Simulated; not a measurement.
Take Rh in the fcc (Cu type) structure (space group Fm-3m, No. 225; a = 3.832 Å; relaxed with 0.1 eV smearing) as the base. Axes: x, y, z lie along the cube axes.

Now apply this change: biaxial strain +4.57 %, plane normal [111], relaxed out of plane (Cartesian); in-plane vectors clamped, the third vector and the atoms free.

Levels (PAW, earlier PAW set): PBE (420 eV, no spin-orbit coupling); r2SCAN (500 eV, no SOC).

The geometry is relaxed with PBE.

| Property | Value |
|---|---|
| PBE pressure | -12.6 GPa |

With r2SCAN at the same geometry, the pressure drops by 5.8 GPa (-12.6 GPa → -18.4 GPa).

Single points use the geometry relaxed with PBE. Their cutoffs differ, which shifts pressures a little. Stability against distortions was not tested. The final runs are not spin-polarised. Rh lies near a magnetic instability that expansion can trigger; it was not tested.
